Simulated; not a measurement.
Input for TiSe2 on TiSe2 (TiSe2 octahedral (1T); facing Se atop Se, which symmetry holds and which is mostly a maximum against sliding):

Input:
```yaml
crystal:
  lattice:
    - [3.482973046, 0.0, 0.0]
    - [-1.741486523, 3.016343137, 0.0]
    - [0.0, 0.0, 27.3]
  atoms:
    - { symbol: Se, position: [0.6666667, 0.3333333, 0.3296703] }
    - { symbol: Ti, position: [0.0, 0.0, 0.3864469] }
    - { symbol: Se, position: [0.3333333, 0.6666667, 0.4432234] }
    - { symbol: Se, position: [0.3333333, 0.6666667, 0.5567766] }
    - { symbol: Ti, position: [0.0, 0.0, 0.6135531] }
    - { symbol: Se, position: [0.6666667, 0.3333333, 0.6703297] }
  symmetry: { detect: true }
basis:
  ecutwfc: 420
  ecutrho_ratio: 4
  xc_grid: 2
kpoints:
  mp_grid: { grid: [15, 15, 1] }
hamiltonian:
  xc: pbe
  dispersion: d3bj
  pseudopotentials: { kind: paw }
scf:
  n_extra_bands: 19
  occupations: { method: fermi_dirac, width: 0.05 }
output:
  forces: true
  eigenstates:
    kpoints:
      - [0.0, 0.0, 0]
      - [0.333333, 0.333333, 0]
      - [-0.5, 0.0, 0]
      - [0.166667, 0.166667, 0]
    e_range: [-3, 3.5]
    localisation: true
efield:
  axis: 3
  dipole_correction: true
relax:
  f_tol: 0.012
  max_steps: 80
```

The numbers are results of PBE+D3(BJ) (plane waves to 420 eV, PAW), not measurements. Scalar-relativistic, without spin–orbit coupling; the runs are not spin-polarised. Its k-point mesh 15×15×1, Fermi–Dirac width 0.05 eV. A dipole correction is on.

What does the end of the output print (band table and long remarks left out, numbers rounded to eight decimals)?


```
SCF converged after 6 iterations
Free energy (F): -26884.433755 eV
Harris-Foulkes:  -26884.433755 eV  (|F-HF|=1.38e-8)
Internal energy: -26884.421033 eV  (E = F + TS)
E sigma→0 (E₀):  -26884.427394 eV
Entropy (-TS):   -0.012722 eV (-2.120 meV/atom)
Fermi energy:    1.452996 eV
Dipole field:    D = 0.000000 V/Å  (p = 0.000000 e·Å, saw-weighted, corrected)
Work function:   Φ+ = 5.3235 eV   Φ− = 5.3235 eV
Levels:          The Fermi level and band energies are counted from a zero that moves with the ramp; work functions are not
--- Per-component energies (eV) ---
  E_band       = -2561.666465
  E_kinetic    = 1020.054393
  E_local      = -103818.847831  (includes V_loc(G=0)·N_el)
  E_nonlocal   = -2370.321842
  E_hartree    = 51354.414267
  E_xc         = -614.277630
  E_vxc        = -639.837595  (∫ρ·V_xc dr)
  E_paw        = -9737.788837  (= ΣΔE_a)
  E_vpaw       = 538.486121  (= ΣTr[D̂ρ^β])
  E_aug_tail   = -0.002151  (compensation charges beyond the density's cutoff)
  E_efield     = 0.000000  (sawtooth field / dipole correction)
  E_vefield    = 0.000000  (∫n·V_field dr)
  E_ewald      = 37284.463855
  E_disp       = -2.115258  (pairwise vdW)
  E_smearing   = -0.012722  (= −TS)
  E_closure    = 0.000000  (closes the sum)
  Σ components = -26884.433755   (vs F -26884.433755, Δ=0.00e0)
--- Forces (eV/Å), atoms counted from 1 ---
  atom   1  Se    0.00000000     0.00000000    -0.00220274
  atom   2  Ti     0.00000000    0.00000000     0.00524617
  atom   3  Se     0.00000000    0.00000000     0.00062713
  atom   4  Se     0.00000000    0.00000000    -0.00062743
  atom   5  Ti     0.00000000    0.00000000    -0.00524598
  atom   6  Se     0.00000000     0.00000000     0.00220278
  max |Σ_I F_I| component: 7.07e-8 eV/Å
--- Relaxed structure (5 steps of the walk, 4 accepted, 0 SCFs on fresh bases) ---
  F+E_penalty+E_count = -26884.43375493 eV   max|allowed force component| = 5.246e-3 eV/Å
  atoms:
    - { symbol: Se, position: [0.66666667, 0.33333333, 0.32297806] }
    - { symbol: Ti, position: [0.0, 0.0, 0.38048125] }
    - { symbol: Se, position: [0.33333333, 0.66666667, 0.43730795] }
    - { symbol: Se, position: [0.33333333, 0.66666667, 0.56269205] }
    - { symbol: Ti, position: [0.0, 0.0, 0.61951875] }
    - { symbol: Se, position: [0.66666667, 0.33333333, 0.67702194] }
```

Cost: very roughly 120 core-seconds.
